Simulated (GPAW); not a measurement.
A self-consistent single point of SiRu (P2_13, 8 atoms in the cell) with GPAW.

Method of the run: PBE, GPAW PAW datasets PBE (gpaw-data 1.0.1) (plane waves; GPAW 25.7.0).

```
SiRu
1.0
    4.79853     0.00000     0.00000
    0.00000     4.79853     0.00000
    0.00000     0.00000     4.79853
Si Ru
4 4
Direct
  0.16242   0.33758   0.66242
  0.33758   0.66242   0.16242
  0.66242   0.16242   0.33758
  0.83758   0.83758   0.83758
  0.87059   0.62941   0.37059
  0.62941   0.37059   0.87059
  0.37059   0.87059   0.62941
  0.12941   0.12941   0.12941
```

Reference input (self-consistent single point, DFT PBE, plane waves, GPAW PAW datasets PBE (gpaw-data 1.0.1)): mode = pw; ecut = 550 eV; xc = PBE; kpts = 6 6 6; mesh shift (steps) = 0 0 0; occupations.name = fermi-dirac; occupations.width = 0.02 eV; nbands = -4; convergence.density = 1e-05 e/electron; convergence.bands = -2; symmetry.symmorphic = false; symmetry.tolerance = 0.0005. This run's input differs from it in these lines:

```diff
@@ -20,3 +20,3 @@
             xc='PBE',
-            kpts={'size': (6, 6, 6), 'gamma': True},
+            kpts=(7, 7, 7),
             occupations={'name': 'fermi-dirac', 'width': 0.02},
```

Log, with long lists cut:

```
     iter     time        total  log10-change:
                         energy   eigst   dens
iter:   1 --:--:--   -67.124717   +0.60
iter:   2 --:--:--   -66.734519   -0.62  -1.21
iter:   3 --:--:--   -64.548944   -0.67  -1.22
iter:   4 --:--:--   -67.155857   -0.82  -1.37
iter:   5 --:--:--   -70.530429   -0.27  -1.23
   [... 5 lines left out ...]
iter:  11 --:--:--   -64.542397   -3.42  -1.75
iter:  12 --:--:--   -64.215198   -1.34  -1.80
iter:  13 --:--:--   -64.230508   -1.65  -2.32
iter:  14 --:--:--   -64.262549   -2.06  -2.54
iter:  15 --:--:--   -64.237592c  -3.72  -2.28
iter:  16 --:--:--   -64.225281c  -2.22  -2.37
iter:  17 --:--:--   -64.242591c  -2.52  -2.69
iter:  18 --:--:--   -64.237647c  -3.85  -2.48
iter:  19 --:--:--   -64.226433c  -2.26  -2.50
   [... 31 lines left out ...]
iter:  51 --:--:--   -64.222841c  -5.92  -4.21
iter:  52 --:--:--   -64.222841c  -7.05  -4.97
iter:  53 --:--:--   -64.222842c  -7.10  -4.74
iter:  54 --:--:--   -64.222841c  -6.52  -4.51
iter:  55 --:--:--   -64.222841c  -7.59c -5.50c
Converged after 55 iterations.

Dipole moment: (-0.000000, -0.000000, -0.000000) |e|*Ang

Energy contributions relative to reference atoms: (reference = -524525.876932)

Kinetic:         -4.539601
Potential:       -5.359124
External:        +0.000000
XC:             -53.455439
Entropy (-ST):   -0.000118
Local:           -0.868617
SIC:             +0.000000
--------------------------
Free energy:    -64.222900
Extrapolated:   -64.222841

Showing only first 2 kpts
 Kpt  Band  Eigenvalues  Occupancy
  0    38     10.99804    2.00000
  0    39     10.99804    2.00000
  0    40     12.18320    0.00000
  0    41     12.18320    0.00000

  1    38     10.99252    2.00000
  1    39     11.19596    1.99892
  1    40     11.86765    0.00000
  1    41     12.09391    0.00000

Fermi level: 11.34648

Gap: 0.251 eV
Transition (v -> c):
   [... lines left out ...]
Direct gap: 0.325 eV
   [... lines left out ...]
  2 Si    0.06770    0.06770   -0.06770
  3 Si   -0.06770   -0.06770   -0.06770
  4 Ru    0.10588   -0.10588    0.10588
  5 Ru   -0.10588    0.10588    0.10588
  6 Ru    0.10588    0.10588   -0.10588
  7 Ru   -0.10588   -0.10588   -0.10588

Stress tensor:
     0.050090     0.000000    -0.000000
     0.000000     0.050090    -0.000000
    -0.000000    -0.000000     0.050090
Stress (GPa, Voigt): [ 8.0253  8.0253  8.0253 -0.     -0.      0.    ]
```

The run converged in 55 iterations. GPAW prints stress with tension positive. Against the reference run the free energy hardly moves (within 1 meV/atom), the pressure stays at -8.03 GPa, the largest force stays at 0.183 eV/Å and the gap on the mesh goes from 0.243 to 0.251 eV.

The starting cell comes from a database of computed structures (which also holds hypothetical and non-ambient phases and stackings), without a prior relaxation at this level. Its lattice was rescaled by a random factor within 2.5 % of one. Spin polarisation is off. With a pressure of about -8 GPa the cell is away from its equilibrium volume at this level.

Cost on one core of a shared machine: roughly 4 min.
